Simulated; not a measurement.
## CaTiO3, pressure series

Start from CaTiO3 in the cubic perovskite structure (space group Pm-3m, No. 221; a = 3.882 Å; a model cell).

Cell and atoms are relaxed at each pressure.

Levels (PAW, earlier PAW set): PBE (420 eV, without spin-orbit coupling); PBEsol (420 eV, scalar-relativistic without spin-orbit coupling).

The base cell above is that of PBE; each level relaxes its own structures.

```tsv
case	volume per atom, PBE	volume per atom, PBEsol
pressure −2 GPa	11.84 Å³	11.46 Å³
pressure −1 GPa	11.77 Å³	11.40 Å³
pressure 3 GPa	11.51 Å³	[?]
pressure 30 GPa	10.29 Å³	10.04 Å³
pressure 50 GPa	9.69 Å³	[?]
pressure 75 GPa	9.12 Å³	[?]
pressure 100 GPa	8.67 Å³	8.52 Å³
```

Problem. Complete the table.

Solution. 
- pressure 3 GPa, volume per atom, PBEsol: 11.17 Å³
- pressure 50 GPa, volume per atom, PBEsol: 9.48 Å³
- pressure 75 GPa, volume per atom, PBEsol: 8.94 Å³

PBE lies above PBEsol in every row, by 0.16 Å³ to 0.38 Å³. They put the cases in the same order.

Load acts through the strain it causes; cell and atoms are relaxed under it. Whether these cells are dynamically stable was not tested. No other phases were tried under pressure. All final runs are without spin polarisation. Many cubic perovskites are stable only at high temperature; tilts and polar distortions were not tested.
